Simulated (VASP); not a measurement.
# ZnO: band gap against strain

ZnO (wurtzite, P6_3mc, 11.857 Å³/atom and stress up to 0.19 GPa in the relaxed cell, c along z) under a strain ε along c (axis z), the other axes held. PBEsol in VASP (plane waves, PAW), 600 eV, 12×12×6 Γ-centred mesh, Gaussian smearing 0.05 eV; ions are relaxed, or left where forces stay under 0.02 eV/Å, within the symmetry of each cell. Gaps are the smallest on the run's k-mesh, which can miss an edge that lies off it, without spin-orbit coupling; in all rows the valence edge lies at Γ and the conduction edge at Γ.

Here s stands for strain and Eg for gap.

```
strain (%)  gap (eV)
----------  --------
0.00           0.682
0.50           0.668
1.00           0.654
1.50           0.640
3.00               ?
```

The 4 complete rows are fitted with a straight line, Eg against s. Means: s 0.75000, Eg 0.6610. About the means, the sum of products is -0.035000 and the sum of squares of s is 1.2500; the slope is their ratio. Least squares gives Eg = 0.6820 - 0.02800·s. Residuals (row less fit): 0.0000, 0.0000, 0.0000, 0.0000; standard error 0.0000 (degrees of freedom: 2). Over these rows the gap moves by about -2.8 eV per unit strain.

Problem. What does the fit predict for Eg at s = 3.00, and how far is the calculated value from it?

Solution. Eg = 0.6820 - 0.02800 × 3.0 = 0.5980 eV. The calculation gives 0.595 eV, 0.0030 eV below the prediction (3.4 % of the range of Eg over all five rows, this one included). The row lies outside the fitted rows, so this is an extrapolation. The scatter of the fitted rows lies at the last printed digit.

A polynomial of degree 2 through the 6 other runs of the series gives 0.595 there, so most of the miss is curvature that the fit leaves out. Rows are the converged runs of the series near zero and its far end; series whose fitted rows scatter by over a few per cent of the range, as at a crossing or softening among them, aren't shown in this form, nor equations of state whose B0' disagrees with the runs' pressures. Most that stay on the fit to the last digits aren't either.
